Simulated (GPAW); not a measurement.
**One base run on LaCuSeO (P1, 8 atoms in the cell) and variants with two or more settings moved**

```
CELL_PARAMETERS angstrom
      4.06712     0.00000     0.00000
      0.00000     4.06712     0.00000
      0.00000     0.00000     8.79750
ATOMIC_POSITIONS crystal
  Cu 0.50624 0.49943 0.50366
  Cu 0.01412 0.99258 0.50367
  La 0.48867 0.00872 0.14450
  La 0.97984 0.49402 0.85653
  Se 0.50223 0.99858 0.66868
  Se 0.00760 0.50607 0.33037
  O  0.51183 0.50393 0.00138
  O  0.98947 0.99668 0.99120
```

Base run A: LDA (Perdew-Wang 92), GPAW PAW datasets LDA (gpaw-data 1.0.1) (GPAW), self-consistent single point.

Its settings: mode = pw; ecut = 900 eV; xc = LDA; kpts = 3 3 2; mesh shift (steps) = 0 0 0; occupations.name = methfessel-paxton; occupations.width = 0.05 eV; occupations.order = 0; nbands = -12; symmetry.symmorphic = false; symmetry.tolerance = 0.0005; maxiter = 100.

The starting cell comes from a database of published, mostly measured structures (it also holds non-ambient and calculated ones), without a prior relaxation at this level. Its atoms were displaced at random from the sites of space group no. 129. Spin polarisation is off, so a magnetic state, if there is one, cannot be reached. In the base run, forces exceed 1 eV/Å.

ΔF is the free energy per atom less that of run A. A dash stands where there is no value to compare (another energy zero or no entropy term, no result, no spin, no clean gap, or a mesh too coarse for one). Absolute energies have different zeros for different potentials, functionals, Hubbard and dispersion terms and are not compared across them.

| run | change | ΔF (meV/atom) | largest force (eV/Å) | k-points | ending |
|---|---|---|---|---|---|
| A | base | 0.00 | 1.045 | 10 | converged |
| B | occupations.width: 0.05 eV → 0.025 eV; nbands: -12 → -4; convergence.bands: default → -2 | – | – | 10 | not converged |
| C | occupations.name: methfessel-paxton → fermi-dirac; occupations.width: 0.05 eV → 0 eV; occupations.order: 0 → default; nbands: -12 → -4; convergence.bands: default → -2 | – | – | 10 | not converged |
| D | nbands: -12 → -4; symmetry.symmorphic: false → default; symmetry.tolerance: 0.0005 → default; convergence.bands: default → -2; symmetry: default → off | – | – | 18 | not converged |
| E | nbands: -12 → -4; convergence.energy: default → 0.001 eV/electron; convergence.density: default → 0.002 e/electron; convergence.eigenstates: default → 1e-07; convergence.bands: default → -2 | – | – | 10 | not converged |
| F | lattice scaled by 0.97; ecut: 900 eV → 540 eV | 50.3 | 1.157 | 10 | converged |
| G | xc: LDA → optB88-vdW (libvdwxc); nbands: -12 → -4; convergence.bands: default → -2; potentials: GPAW PAW datasets PBE (gpaw-data 1.0.1) [optB88-vdW] | – | – | 10 | not converged |

Run D against A: The run ended unconverged after 100 iterations. All the unconverged runs (B, C, D, E and G) share nbands = -4 and convergence.bands = -2, so these rows don't show that their other changes (smearing, symmetry, thresholds or functional) hinder convergence.

Run F against A: The free energy rises by 50.3 meV/atom and the largest force goes from 1.045 to 1.157 eV/Å. Both the compression and the lower cutoff enter these differences, and this pair of runs can't separate them.
